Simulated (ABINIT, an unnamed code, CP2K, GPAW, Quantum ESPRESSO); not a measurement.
# Code comparison for Ga2Pt (Fm-3m, 3 atoms in the cell)

Self-consistent single point.

```
CELL_PARAMETERS angstrom
      0.00000     2.96792     2.96792
      2.96792     0.00000     2.96792
      2.96792     2.96792     0.00000
ATOMIC_POSITIONS crystal
  Ga 0.75000 0.75000 0.75000
  Ga 0.25000 0.25000 0.25000
  Pt 0.00000 0.00000 0.00000
```

All programs got the same cell, k-point mesh and kind of occupations (in the unnamed code's words: kpoints.mp_grid.grid = 8 8 8; scf.occupations.method = gaussian; scf.occupations.width = 0.02 Ry); potentials, basis and cutoffs are each program's usual ones.

| code | model | pressure (GPa) | k-points | cutoff |
|---|---|---|---|---|
| GPAW | PBEsol, GPAW PAW datasets PBEsol (made by gpaw-setup) | -0.49 | 29 | 600 eV |
| unnamed code | PBEsol, PAW files made with PBE | -0.94 | 29 | default |
| CP2K | PBEsol, GPW, DZVP-MOLOPT-PBE-GTH basis, GTH-PBE potentials (POTENTIAL_UZH) | 0.42 | 260 | grid 600 Ry |
| Quantum ESPRESSO | PBEsol, PseudoDojo standard norm-conserving (PBESOL) pseudopotentials | -0.73 | 29 | 85 Ry |
| ABINIT | PBEsol, norm-conserving pseudopotentials (PseudoDojo nc-sr-04 PBEsol standard) | -0.73 | 29 | 42 Ha |

The spread over the programs that give each value: pressure within 1.36 GPa.

The starting cell comes from a database of computed structures (which also holds hypothetical and non-ambient phases and stackings), without a prior relaxation at this level. On the unnamed code's run: Spin-orbit coupling is off. Spin polarisation is off.

Task: Why do the programs differ, and what cannot be compared?

Result: Differences of this kind can come from the potentials, where these differ, and from what each basis and cutoff leave unconverged. The valence holds different numbers of electrons (GPAW 22, the unnamed code 44, CP2K 44, Quantum ESPRESSO 44, ABINIT 44). The zero of total energies and Fermi levels follows the potentials and each program's conventions, so they are not compared here. CP2K uses small atom-centred bases, whose incompleteness enters pressures, forces and empty levels differently from a plane-wave cutoff. The unnamed code's pressure is given at a fixed set of plane waves, as the other plane-wave codes print theirs; with its correction for the finite basis it is -0.89 GPa. The smearing widths are practically equal (0.02 Ry in the unnamed code, 0.019992 Ry in Quantum ESPRESSO), so they don't explain the differences. The programs reduce the same mesh by symmetry to different extents, which changes the work and not the result. In the pressure, CP2K (by 1.15) lies more than 1 GPa from the median of the plane-wave programs.

Left out of this page: Elk and FLEUR (not drawn, or without a comparable value); SIESTA (unsound by tests on forces, stress, charge or solver warnings).

Keys are those of the unnamed code.
